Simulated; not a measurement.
Base system: WSi₂ (space group I4/mmm, No. 139; relaxed with 0.1 eV smearing).

```xyz
3
Lattice="-1.6145 1.6145 3.9349 1.6145 -1.6145 3.9349 1.6145 1.6145 -3.9349" Properties=species:S:1:pos:R:3 pbc="T T T"
W      0.0000     0.0000     0.0000
Si     0.0000     0.0000     2.6326
Si     0.0000     0.0000     5.2372
```

Cartesian axes are those of the cell as printed.

All numbers come from Kohn–Sham DFT with the PBE functional, run with PAW and 420 eV plane waves, no spin-orbit coupling.

Strains are applied to the cell and any free atomic positions relax; under biaxial strain the out-of-plane vector relaxes too; under stress the whole cell relaxes.

One change was made to it. Results:

| quantity | base | after |
|---|---|---|
| energy relative to the base (free energy F) | 0 meV/atom | 0.0 meV/atom |
| volume per atom | 13.67 Å³ | 13.68 Å³ |

Q: Which change produced these results?
A) strain tensor (xx, yy, zz, yz, xz, xy) = (+0.75, −2.06, −2.75, +0.55, +1.11, −0.44) %
B) isotropic strain +2.24 %
C) biaxial strain −3.80 %, plane normal [001], relaxed out of plane
D) uniaxial stress, 0.5 GPa tension along z
E) tensor shear ε_xy = −1.07 %

A: D, uniaxial stress, 0.5 GPa tension along z. For comparison, the energy relative to the base in the other runs: tensor shear ε_xy = −1.07 % gives +3.9 meV/atom; isotropic strain +2.24 % gives +39 meV/atom; strain tensor (xx, yy, zz, yz, xz, xy) = (+0.75, −2.06, −2.75, +0.55, +1.11, −0.44) % gives +35 meV/atom; biaxial strain −3.80 %, plane normal [001], relaxed out of plane gives +67 meV/atom.

Stability under load was not tested beyond the relaxation. The final runs are not spin-polarised.
